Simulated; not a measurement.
Base system: MgB2 (space group P6/mmm, No. 191; a = 3.075 Å, c = 3.525 Å; relaxed with 0.1 eV smearing).

(Cell as relaxed with PBE.)

Levels (PAW): PBE (420 eV, no spin-orbit coupling); r2SCAN (500 eV, without spin-orbit coupling).

Each level relaxes its own structure.

| base | PBE | r2SCAN |
|---|---|---|
| volume per atom | 9.62 Å³ | 9.55 Å³ |
| lattice parameter a | 3.075 Å | 3.069 Å |
| band gap | zero | zero |

Now apply this change: an isotropic linear strain of +1.84 %; the atoms relax in the strained cell.

```tsv
quantity	PBE	r2SCAN
energy relative to the base (free energy F)	+13 meV/atom	___
pressure (mean of the normal stresses, compression positive)	-7.5 GPa	___
band gap	zero	___
```

**Question.** Predict the r2SCAN column.

**Answer.** 
- energy relative to the base (free energy F), r2SCAN: +14 meV/atom
- pressure (mean of the normal stresses, compression positive), r2SCAN: -7.8 GPa
- band gap, r2SCAN: zero

PBE's energy relative to the base lies 0.4 meV/atom below r2SCAN's; PBE's pressure lies 0.3 GPa above r2SCAN's; the two agree on the band gap. Neither level is exact; r2SCAN is the comparison here, not a measurement.

No phonon test of stability was made. All final runs are without spin polarisation.
